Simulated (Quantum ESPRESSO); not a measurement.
Worked example: dielectric-response calculation of KMgH3 (Pm-3m, 5 atoms in the cell) in Quantum ESPRESSO.

Method of the run: LDA (PZ), GBRV 1.5 ultrasoft (LDA) pseudopotentials (plane waves; Quantum ESPRESSO).

```xyz
5
Lattice="3.9682 0.0000 0.0000 0.0000 3.9682 0.0000 0.0000 0.0000 3.9682" Properties=species:S:1:pos:R:3 pbc="T T T"
K      0.0000     0.0000     0.0000
Mg     1.9841     1.9841     1.9841
H      1.9841     0.0000     1.9841
H      0.0000     1.9841     1.9841
H      1.9841     1.9841     0.0000
```

Reference input (self-consistent single point, DFT, LDA (PZ), plane waves, GBRV 1.5 ultrasoft (LDA) pseudopotentials): ecutwfc = 40 Ry; ecutrho = 200 Ry; occupations = fixed; potentials = {K: k_lda_v1.4.uspp.F.UPF, Mg: mg_lda_v1.4.uspp.F.UPF, H: h_lda_v1.4.uspp.F.UPF}; K_POINTS = automatic 6 6 6 0 0 0; nbnd = 17; conv_thr = 1e-09 Ry; mixing_beta = 0.4. This run's input differs from it in these lines:

```diff
@@ -12,4 +12,4 @@
  ntyp = 3
- ecutwfc = 40
- ecutrho = 200
+ ecutwfc = 52
+ ecutrho = 260
  occupations = 'fixed'
```

Step 2 (ph.x):

```fortran
phonons at the zone centre
&inputph
 prefix = 'run'
 outdir = './tmp/'
 tr2_ph = 1.0d-14
 trans = .false.
 epsil = .true.
 zeu = .true.
/
0.0 0.0 0.0
```

Output (repeated stretches shortened):

Output of step 1:

```
     Self-consistent Calculation

     iteration #  1     ecut=    52.00 Ry     beta= 0.40

     total energy              =    -185.55371890 Ry
     estimated scf accuracy    <       0.66031973 Ry

     iteration #  2     ecut=    52.00 Ry     beta= 0.40

     total energy              =    -185.57338052 Ry
     estimated scf accuracy    <       0.07847009 Ry

     iteration #  3     ecut=    52.00 Ry     beta= 0.40

     total energy              =    -185.58940998 Ry
     estimated scf accuracy    <       0.00268496 Ry

   [... 6 blocks of this kind left out ...]

     iteration # 10     ecut=    52.00 Ry     beta= 0.40

     total energy              =    -185.59028591 Ry
     estimated scf accuracy    <          1.5E-09 Ry

     iteration # 11     ecut=    52.00 Ry     beta= 0.40
     End of self-consistent calculation

     highest occupied, lowest unoccupied level (ev):     3.2259    5.4201

!    total energy              =    -185.59028591 Ry
     estimated scf accuracy    <          2.3E-10 Ry

     convergence has been achieved in  11 iterations

     Forces acting on atoms (cartesian axes, Ry/au):

     atom    1 type  1   force =     0.00000000    0.00000000    0.00000000
   [... zero for the other atoms too ...]

     Total force =     0.000000     Total SCF correction =     0.000000

          total   stress  (Ry/bohr**3)                   (kbar)     P=      -16.08
  -0.00010933   0.00000000   0.00000000          -16.08        0.00        0.00
   0.00000000  -0.00010933   0.00000000            0.00      -16.08        0.00
   0.00000000   0.00000000  -0.00010933            0.00        0.00      -16.08

   JOB DONE.
```

Output of step 2:

```
     Reading xml data from directory:

     ./tmp/run.save/

     G-vector sticks info
     --------------------
     sticks:   dense  smooth     PW     G-vecs:    dense   smooth      PW
     Sum        1177     941    285                29855    21367    3575

     Reading collected, re-writing distributed wavefunctions in ./tmp/

     Number and degeneracy of irreps per q-point
       N         xq(1)         xq(2)         xq(3)   N irreps
       1   0.000000000   0.000000000   0.000000000       5
        3   3   3   3   3

     Calculation of q =    0.0000000   0.0000000   0.0000000

     phonons at the zone centre

     bravais-lattice index     =            0
     lattice parameter (alat)  =       7.4987  a.u.
     unit-cell volume          =     421.6617 (a.u.)^3
     number of atoms/cell      =            5
     number of atomic types    =            3
     kinetic-energy cut-off    =      52.0000  Ry
     charge density cut-off    =     260.0000  Ry
     convergence threshold     =      1.0E-14
     beta                      =       0.7000
     number of iterations used =            4
     Exchange-correlation= PZ
   [... lines left out ...]
                                                       1.200   1.200

     ./h_lda_v1.4.uspp.F.UPF
     Pseudo is Ultrasoft, Zval =  1.0
     Using radial grid of  615 points,  2 beta functions with:
     Q(r) pseudized with  8 coefficients,  rinner =    0.700

     Mode symmetry, O_h (m-3m)  point group:

     Electric field:
     Dielectric constant
     Born effective charges as d Force / d E

     Atomic displacements:
     There are    5 irreducible representations

     Representation     1      3 modes -  To be done

     Representation     2      3 modes -  To be done

     Representation     3      3 modes -  To be done

     Representation     4      3 modes -  To be done

     Representation     5      3 modes -  To be done
     Electric Fields Calculation

      iter #   1   av.it.:   7.0
      thresh= 1.000E-02 alpha_mix =  0.700 |ddv_scf|^2 =  2.030E-08

      iter #   2   av.it.:  14.0
      thresh= 1.425E-05 alpha_mix =  0.700 |ddv_scf|^2 =  3.719E-09

   [... 3 blocks of this kind left out ...]

      iter #   6   av.it.:  13.2
      thresh= 3.147E-08 alpha_mix =  0.700 |ddv_scf|^2 =  1.082E-15

     End of electric fields calculation
          Dielectric constant in cartesian axis

          (       3.798431499       0.000000000       0.000000000 )
          (       0.000000000       3.798431499       0.000000000 )
          (       0.000000000       0.000000000       3.798431499 )

          Effective charges (d Force / dE) in cartesian axis without acoustic sum rule applied (asr)

           atom    1  K     Mean Z*:        0.96555
      Ex  (        0.96555        0.00000        0.00000 )
      Ey  (        0.00000        0.96555        0.00000 )
      Ez  (        0.00000        0.00000        0.96555 )
           atom    2  Mg    Mean Z*:        1.87312
      Ex  (        1.87312        0.00000        0.00000 )
      Ey  (        0.00000        1.87312        0.00000 )
      Ez  (        0.00000        0.00000        1.87312 )
           atom    3  H     Mean Z*:       -0.94498
      Ex  (       -0.80658        0.00000        0.00000 )
      Ey  (        0.00000       -1.22177        0.00000 )
      Ez  (        0.00000        0.00000       -0.80658 )
           atom    4  H     Mean Z*:       -0.94498
      Ex  (       -1.22177        0.00000        0.00000 )
      Ey  (        0.00000       -0.80658        0.00000 )
      Ez  (        0.00000        0.00000       -0.80658 )
   [... lines left out ...]
      E*x (        1.87237        0.00000        0.00000 )
      E*y (        0.00000        1.87237        0.00000 )
      E*z (        0.00000        0.00000        1.87237 )
           atom    3  H     Mean Z*:       -0.94572
      E*x (       -0.80733        0.00000        0.00000 )
      E*y (        0.00000       -1.22252        0.00000 )
      E*z (        0.00000        0.00000       -0.80733 )
           atom    4  H     Mean Z*:       -0.94572
      E*x (       -1.22252        0.00000        0.00000 )
      E*y (        0.00000       -0.80733        0.00000 )
      E*z (        0.00000        0.00000       -0.80733 )
           atom    5  H     Mean Z*:       -0.94572
      E*x (       -0.80733        0.00000        0.00000 )
      E*y (        0.00000       -0.80733        0.00000 )
      E*z (        0.00000        0.00000       -1.22252 )
   JOB DONE.
```

The run converged in 11 iterations. 

Summary of the result:
```
Property                                                                                                                      Result
----------------------------------------------------------------------------------------  ------------------------------------------
Free energy E − TS                                                                                                     -2525.0845 eV
Top of the valence band (on the code's own zero)                                                                             3.23 eV
Gap on the k-point mesh                                                                                                      2.19 eV
Pressure                                                                                                                   -1.61 GPa
ε∞ at this k-point mesh, which may be far from converged in small-gap cells (xx, yy, zz)                            3.80, 3.80, 3.80
Born charges at this mesh (mean of the diagonal, e)                                       K 0.96, Mg 1.87, H -0.95, H -0.95, H -0.95
```

The starting cell comes from a database of computed structures (which also holds hypothetical and non-ambient phases and stackings), without a prior relaxation at this level. Its lattice was rescaled by up to half a per cent.
